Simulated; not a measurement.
Consider VN in the rock salt structure (space group Fm-3m, No. 225; a = 4.117 Å).

(Cell as relaxed with PBE.)

Levels (PAW): PBE (420 eV, spin-orbit coupling left out); r2SCAN (500 eV, without spin-orbit coupling).

Each level relaxes its own structure.

```
base                     PBE   r2SCAN
-------------------  -------  -------
volume per atom      8.72 Å³  8.63 Å³
lattice parameter a  4.117 Å  4.103 Å
band gap                zero     zero
largest site moment  0.00 μB  0.30 μB
```

One thing is altered: a hydrostatic pressure of 9 GPa.

```json
[
 {"quantity": "lattice parameter a", "PBE": "4.080 Å", "r2SCAN": "…"},
 {"quantity": "band gap", "PBE": "zero", "r2SCAN": "…"}
]
```

**Question.** Predict the r2SCAN column.

**Answer.** 
- lattice parameter a, r2SCAN: 4.066 Å
- band gap, r2SCAN: zero

PBE's lattice parameter a lies 0.0135 Å above r2SCAN's (0.3 %); the two agree on the band gap. Neither level is exact; r2SCAN is the comparison here, not a measurement.

The magnetic state is the one reached from the starting moments; the real material's order can differ, and small cells can't hold many antiferromagnetic ones. Load acts through the strain it causes; cell and atoms are relaxed under it. No phonon test of stability was made. Competing high-pressure phases were not computed. Seeded moments were not kept for the base. Spin-polarised in the final run: r2SCAN pressure 9 GPa and r2SCAN base; the other runs are not.
